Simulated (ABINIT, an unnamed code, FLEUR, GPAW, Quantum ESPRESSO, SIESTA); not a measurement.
**Code comparison for LiMnN2 (I-42d, 8 atoms in the cell)**

Self-consistent single point.

```
CELL_PARAMETERS angstrom
     -2.28069     2.28069     4.19606
      2.28069    -2.28069     4.19606
      2.28069     2.28069    -4.19606
ATOMIC_POSITIONS crystal
  Li 0.25000 0.75000 0.50000
  Li 0.50000 0.50000 0.00000
  Mn 0.75000 0.25000 0.50000
  Mn 0.00000 0.00000 0.00000
  N  0.37500 0.94348 0.06848
  N  0.05652 0.12500 0.43152
  N  0.87500 0.30652 0.93152
  N  0.69348 0.62500 0.56848
```
Moments meant for the start (each program seeds them in its own way; μB, in the order of the atoms Li Li Mn Mn N N N N): 0.0 0.0 4.0 4.0 0.0 0.0 0.0 0.0.

All programs got the same cell, k-point mesh and kind of occupations, and the same starting moments (in the unnamed code's words: kpoints.mp_grid.grid = 5 5 5; magnetization.spin_polarized = true; scf.occupations.method = gaussian; scf.occupations.width = 0.2 eV); potentials, basis and cutoffs are each program's usual ones.

| code | model | pressure (GPa) | largest force (eV/Å) | size of the net moment (μB/atom) | k-points | cutoff |
|---|---|---|---|---|---|---|
| SIESTA | GGA PBEsol, numerical atomic orbitals DZP, PseudoDojo PBEsol standard norm-conserving potentials (rewritten from UPF to PSML) | -2.56 | 0.059 | 0.17 | 63 | grid 350 Ry |
| unnamed code | PBEsol, PAW files made with PBE | -6.34 | 0.398 | 0.17 | 18 | default |
| GPAW | PBEsol, GPAW PAW datasets PBEsol (made by gpaw-setup) | – | 0.390 | 0.17 | 18 | 900 eV |
| Quantum ESPRESSO | PBEsol, PseudoDojo standard norm-conserving (PBESOL) pseudopotentials | -5.62 | 0.357 | 0.20 | 18 | 100 Ry |
| FLEUR | PBEsol, all-electron FLAPW (FLEUR), scalar-relativistic valence | – | 0.293 | 0.17 | 18 | Kmax 4.7 1/bohr |
| ABINIT | PBEsol, norm-conserving pseudopotentials (PseudoDojo nc-sr-04 PBEsol standard) | -5.63 | 0.357 | 0.20 | 18 | 48 Ha |

Size of the force on each atom (eV/Å): Sizes of forces hide their directions.

```
code                Li1    Li2    Mn3    Mn4     N5     N6     N7     N8
----------------  -----  -----  -----  -----  -----  -----  -----  -----
SIESTA            0.001  0.000  0.003  0.006  0.058  0.058  0.059  0.058
unnamed           0.000  0.000  0.000  0.000  0.398  0.398  0.398  0.398
GPAW              0.000  0.000  0.000  0.000  0.390  0.390  0.390  0.390
Quantum ESPRESSO  0.000  0.000  0.000  0.000  0.357  0.357  0.357  0.357
FLEUR             0.000  0.000  0.000  0.000  0.293  0.293  0.293  0.293
ABINIT            0.000  0.000  0.000  0.000  0.357  0.357  0.357  0.357
```

A dash marks a value that a program does not give, or that is left out as unsure.

The spread over the programs that give each value: pressure within 3.78 GPa; largest force within 0.339 eV/Å; size of the net moment within 0.03 μB/atom.

The starting cell comes from a database of computed structures (which also holds hypothetical and non-ambient phases and stackings), without a prior relaxation at this level. On the unnamed code's run: The moments shrank to a small part of their start, a low-spin state that need not be the lowest. In the base run, with a pressure of about -6 GPa the cell is away from its equilibrium volume at this level.

Why do the programs differ, and what cannot be compared?

Differences of this kind can come from the potentials, where these differ, and from what each basis and cutoff leave unconverged. The valence holds different numbers of electrons (SIESTA 56, the unnamed code 56, GPAW 52, Quantum ESPRESSO 56, FLEUR 52, ABINIT 56). The zero of total energies and Fermi levels follows the potentials and each program's conventions, so they are not compared here. SIESTA uses small atom-centred bases, whose incompleteness enters pressures, forces and empty levels differently from a plane-wave cutoff. FLEUR treats all electrons, but the usual bases taken here (sphere radii, linearisation, local orbitals, empty states) were not tested for convergence, so the values are no reference for the others. The unnamed code's pressure is given at a fixed set of plane waves, as the other plane-wave codes print theirs; with its correction for the finite basis it is -5.98 GPa (the shift of 0.36 GPa shows how far the cutoff is from converged). The pressure of GPAW is left out: its cutoff lies under the one at which its stress was checked. Site moments depend on each program's spheres or projections; the total moment of the cell does not. The programs reduce the same mesh by symmetry to different extents, which changes the work and not the result. In the pressure, SIESTA (by 3.07) lies more than 1 GPa from the median of the plane-wave programs. In the force vectors, SIESTA (by 0.316) and FLEUR (by 0.081) lie more than 0.08 eV/Å from the median of the plane-wave programs.

Keys are those of the unnamed code.
